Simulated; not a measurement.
Given:

```
ZnS
1.0
   -0.04009     2.63773     2.72637
    2.63773    -0.04009     2.72637
    2.59764     2.59764     0.00000
Zn S
1 1
Direct
  0.99714   0.99714   0.00286
  0.25286   0.25286   0.24714
```

These are PBE with spin-orbit coupling, rigid bands (plane waves, PAW) values and carry that method's errors. Condition of this run: uniaxial stress along [110] of 3 GPa (compression positive) (the target of the relaxation). Cell: cell and atoms relaxed with PBEsol, then loaded as said.

Problem. Predict the hole conductivity mass (n e² τ/σ) at 300 K, by direction if it differs.

Solution. 0.44 (x), 0.44 (y), 0.80 (z) mₑ, from the diagonal of σ along the cube axes. Under this stress x and y are not principal axes: σ_xy is positive and nearly as large as σ_xx, so holes are far lighter along [110] than along [1-10].

Problem. Predict the electron conductivity mass (n e² τ/σ) at 300 K, by direction if it differs.

Solution. 0.191 mₑ along each cube axis; slightly heavier along [110] than along [1-10].

Problem. And the band gap?

Solution. 2.12 eV at this level; semilocal functionals usually fall short of the measured gap.

Rigid bands, one relaxation time for all states, no polarons. Geometry: cell and atoms relaxed with PBEsol.

This is zinc blende ZnS (space group No. 216 when unstressed); the stress along [110] lowers its symmetry to Imm2.
